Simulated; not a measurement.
For Hf2O (model structure, started from the Hf2S type, P6₃/mmc, No. 194, 6 atoms in the cell), PBE (plane waves, PAW) gives:

- lattice parameter a = 3.166 Å
- lattice parameter c = 10.919 Å
- bulk modulus B0 = 166 GPa
- cohesive energy = 6.85 eV/atom

Problem. What does r²SCAN (PAW) give for the same quantities?

Solution. 
- lattice constant a: 3.144 Å (falls by 0.7 %)
- lattice parameter c: 10.848 Å (shrinks by 0.7 %)
- bulk modulus: 180 GPa (increases by 8.4 %)
- cohesive energy: 6.91 eV/atom (rises by 0.06 eV/atom)

Changes are worked out from the printed values.

Unless a cell is named, each level is at its own relaxed cell (PBE 15.79, r²SCAN 15.47 Å³/atom).

Levels without +SOC leave out spin–orbit coupling, which shifts energies and cells of such heavy elements.

Caveats: the bulk modulus is −V dP/dV from two relaxed cells at ±2 % in volume (PBE, r²SCAN). The program's density-functional and Hartree–Fock values are scalar-relativistic unless marked +SOC, with PAW data made under PBE.

A model structure was made by putting elements into a prototype or built by hand; it is no filed structure, need not be a known phase, and can be a saddle point held by its symmetry.
